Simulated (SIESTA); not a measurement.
Input and output of a self-consistent single point for RbH (Fm-3m, 2 atoms in the cell) (SIESTA).

Level of theory: GGA PBEsol with spin-orbit coupling, numerical atomic orbitals TZP, PseudoDojo PBEsol fully relativistic norm-conserving potentials (rewritten from UPF to PSML) in SIESTA.

```
RbH
1.0
    0.00000     3.00408     3.00408
    3.00408     0.00000     3.00408
    3.00408     3.00408     0.00000
Rb H
1 1
Cartesian
  3.00408   3.00408   3.00408
  0.00000   0.00000   0.00000
```

Reference input (self-consistent single point, DFT, GGA PBEsol, numerical atomic orbitals TZP, PseudoDojo PBEsol standard norm-conserving potentials (rewritten from UPF to PSML)): XC.functional = GGA; XC.authors = PBEsol; potentials = PseudoDojo PBEsol standard; PAO.BasisSize = TZP; PAO.EnergyShift = 0.005 Ry; MeshCutoff = 300 Ry; kgrid.MonkhorstPack = 5 5 5; OccupationFunction = FD; ElectronicTemperature = 10 K; MaxSCFIterations = 150; SCF.Mixer.Method = Pulay; SCF.Mixer.Weight = 0.25. This run's input differs from it in these lines:

```diff
@@ -1,2 +1,2 @@
-# files in the folder: Rb.psml H.psml (PseudoDojo PBEsol standard)
+# files in the folder: Rb.psml H.psml (PseudoDojo PBEsol fully relativistic)
 SystemName  RbH
@@ -34,2 +34,7 @@
 ElectronicTemperature        10 K
+Spin                         spin-orbit
+%block DM.InitSpin
+  1 0.00 0.00 0.00
+  2 0.00 0.00 0.00
+%endblock DM.InitSpin
```

The program printed (abridged):

```
        iscf     Eharris(eV)        E_KS(eV)     FreeEng(eV)     dDmax    Ef(eV) dHmax(eV)
   scf:    1     -748.553350     -750.805009     -750.805009  0.514740 -4.870549  4.912101
     spin moment: {S} , |S| = {    0.00000    0.00000    0.00000 }     0.00000
   scf:    2     -751.575544     -751.210830     -751.210830  0.111874 -5.491637  2.808266
     spin moment: {S} , |S| = {   -0.00000    0.00000    0.00000 }     0.00000
   scf:    3     -751.544617     -751.418233     -751.418233  0.149292 -4.177272  0.093799
     spin moment: {S} , |S| = {    0.00000    0.00000   -0.00000 }     0.00000
   [... lines left out ...]
   scf:    9     -751.418459     -751.418459     -751.418459  0.000020 -4.251233  0.001114
     spin moment: {S} , |S| = {   -0.00000   -0.00000   -0.00000 }     0.00000
mix: Pulay -- inversion failed, > SVD [rank/size] 4 / 7
   scf:   10     -751.418459     -751.418459     -751.418459  0.000068 -4.250927  0.000018
     spin moment: {S} , |S| = {   -0.00000    0.00000    0.00000 }     0.00000
mix: Pulay -- inversion failed, > SVD [rank/size] 4 / 7
   scf:   11     -751.418459     -751.418459     -751.418459  0.000001 -4.250940  0.000000
     spin moment: {S} , |S| = {    0.00000    0.00000   -0.00000 }     0.00000
SCF Convergence by DM+H criterion
max |DM_out - DM_in|         :     0.0000007467
max |H_out - H_in|      (eV) :     0.0000002433
SCF cycle converged after 11 iterations

Using DM_out to compute the final energy and forces

siesta: E_KS(eV) =             -751.4185

siesta: E_KS - E_eggbox =      -751.4185

siesta: Atomic forces (eV/Ang):
     1   -0.000000   -0.000000   -0.000000
     2   -0.000000   -0.000000   -0.000000
   Tot   -0.000000   -0.000000   -0.000000
   Max    0.000000
   Res    0.000000    sqrt( Sum f_i^2 / 3N )
   Max    0.000000    constrained

Stress tensor Voigt[x,y,z,yz,xz,xy] (kbar):        2.90        2.90        2.90       -0.00       -0.00       -0.00
(Free)E + p*V (eV/cell)     -751.5166
Target enthalpy (eV/cell)     -751.4185

siesta: Program's energy decomposition (eV):
siesta: Enl(+so)=       -32.812029
   [... lines left out ...]
siesta: FreeEng =      -751.418459
   [... lines left out ...]
siesta:     0.001811   -0.000002   -0.000002
siesta:    -0.000002    0.001811   -0.000002
siesta:    -0.000002   -0.000002    0.001811

siesta: Cell volume =         54.220620 Ang**3

siesta: Pressure (static):
siesta:                Solid            Molecule  Units
siesta:          -0.00001972         -0.00001972  Ry/Bohr**3
siesta:          -0.00181075         -0.00181075  eV/Ang**3
siesta:          -2.90113410         -2.90113406  kBar
```

The run converged in 11 iterations. Against the reference run the pressure stays at -0.29 GPa and the gap on the mesh moves little (3.662 to 3.660 eV).

The starting cell comes from a database of computed structures (which also holds hypothetical and non-ambient phases and stackings), without a prior relaxation at this level. Values carry the incompleteness of an atom-centred basis. The basis of the alkali or alkaline-earth atoms may lack their empty d shell, which can raise the gap.

Cost on one core of a shared machine: roughly 40 s.
